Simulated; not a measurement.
Migration barriers of interstitials in oxides: PBE bands (plane waves to 420 eV, PAW, climbing-image NEB) beside the CHGNet universal potential on its own band (it has no charge state). Forward barriers of single hops from the lowest site run, static nuclei, no finite-size correction. The rows are a random draw from the bands that converged and passed our checks of state and shape. Saddle orders were checked for a part of the study's bands only and are not shown. Charge states are imposed. Spin-orbit coupling is left out.

| Defect | Route | Hop (Å), direction in the unit cell | End over start, densest mesh run (eV) | Cell and PBE mesh | CHGNet k-points | PBE (eV) | CHGNet (eV) |
|---|---|---|---|---|---|---|---|
| interstitial Cu in rutile TiO2, charge +1 | Cu moves farthest | 1.45 along (0.00, 0.00, -0.49) | 0.00 | 72 sites, one k-point at (0.250, 0.250, 0.250) | none | 0.05 | 0.02 |
| interstitial Sr in monoclinic HfO2, charge +2 | Sr moves farthest | 3.49 along (0.00, 0.43, 0.50) | 0.00 | 96 sites, Γ | none | 3.55 | 2.84 |
| interstitial K in monoclinic HfO2, charge +1 | K moves farthest | 3.50 along (0.00, 0.43, 0.50) | 0.00 | 96 sites, Γ | none | 2.96 | ___ |
| interstitial K in monoclinic HfO2, charge +1 | K moves farthest | 1.35 along (0.23, -0.07, 0.13) | 0.00 | 96 sites, Γ | none | 0.23 | 0.13 |
| interstitial Zn in alpha quartz, charge +2 | Zn moves farthest | 1.83 along (0.03, 0.02, 0.33) | 0.00 | 72 sites, Γ | none | 0.12 | ___ |
| interstitial Na in tetragonal SrTiO3, charge +1 | Na moves farthest | 2.74 along (-0.30, 0.30, 0.19) | 0.18 | 80 sites, one k-point at (0.250, 0.250, 0.250) | none | 0.84 | 0.69 |
| interstitial Li in beta Ga2O3, charge +1 | Li moves farthest | 1.66 along (-0.03, 0.50, 0.07) | 0.00 | 160 sites, Γ | none | 0.31 | 0.27 |
| interstitial Li in alpha Ga2O3, charge +1 | Li moves farthest | 2.93 along (-0.33, 0.33, 0.02) | 0.72 | 120 sites, Γ | none | 1.56 | 1.21 |

Problem. Some entries are withheld; supply them.

Solution. 
- interstitial Zn in alpha quartz, charge +2, CHGNet (eV): 0.15
- interstitial K in monoclinic HfO2, charge +1, CHGNet (eV): 2.36
